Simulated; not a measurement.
## Evanescent states of AgI (P6_3mc, 8 atoms a cell, 31.1 Å³ an atom) along the normal of (100)

Method: PBEsol (plane waves, PAW).

The gap is the functional's own, uncorrected, and κ follows it; spin-orbit coupling is left out. Mid-gap values are interpolated between the computed energies.

Energies count from the valence-band top; κ is the least over a 8×2 mesh across the current.

```csv
E (eV),κ (1/Å),where
0.04,0.046,Γ
0.12,0.077,Γ
0.20,0.096,Γ
0.28,0.109,Γ
0.36,0.119,Γ
0.44,0.126,Γ
0.52,0.130,Γ
0.60,0.133,Γ
0.68,0.134,Γ
0.76,0.133,Γ
0.84,0.130,Γ
0.92,0.124,Γ
1.00,0.116,Γ
1.08,0.106,Γ
1.16,0.090,Γ
1.24,0.067,Γ
1.32,0.018,Γ
```

How thick must the barrier be to attenuate the transmission by 10^8 when the electrodes' Fermi level lies at 0.12 eV, and what attenuation does that film give at 1.08 eV?

d = 8 ln 10 / (2 × 0.077) = 119.6 Å. At 1.08 eV it gives 8 × 0.106/0.077 = 11.0 decades.
